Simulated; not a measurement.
We consider CsCl-type TlI (high-temperature phase), described by PBE-D3(BJ) (PAW).

Numerical settings: plane-wave cutoff 500 eV, scalar-relativistic PAW data made under PBE.

Computed at the level's own relaxed cell.

Q: Predict the volume per atom and equilibrium lattice constant a.

A: 
- volume per atom = 36.82 Å³/atom
- equilibrium lattice constant a = 4.192 Å

Note: a distance lies near a switch of the dispersion term, which can move the cell.

Spin–orbit coupling is not included; it can shift volumes and moduli of such heavy elements.

Static lattice: no zero-point or thermal effects.

The program is a quantum-chemistry and plane-wave code.
